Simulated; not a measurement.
Consider the following.

```xyz
3
Lattice="4.0401 0.0000 0.0000 -2.0201 3.4988 0.0000 0.0000 0.0000 5.1202" Properties=species:S:1:pos:R:3 pbc="T T T"
Se     1.0043     0.0000     1.7067
Se    -0.5022     0.8698     3.4135
Se     1.5179     2.6291     0.0000
```

No spin polarisation.

A single point on Te with a change (Te → Se), its geometry relaxed with PBEsol.

Calculations: r2SCAN, no spin-orbit coupling. Γ-centred 9×9×7 mesh, Fermi–Dirac width 0.05 eV.

Q: Estimate the width of the top valence band.

A: 2.64 eV.

Q: What electron mass does the calculation give?

A: 0.100 mₑ along c, 0.13 mₑ across (at H).

Single points use the geometry relaxed with PBEsol. The levels and masses belong to the bands next to the band gap. Masses are band curvatures over ±0.01 Å⁻¹ around the edge. Whether these cells are dynamically stable was not tested. The cell was made from Te by this change: Te → Se.
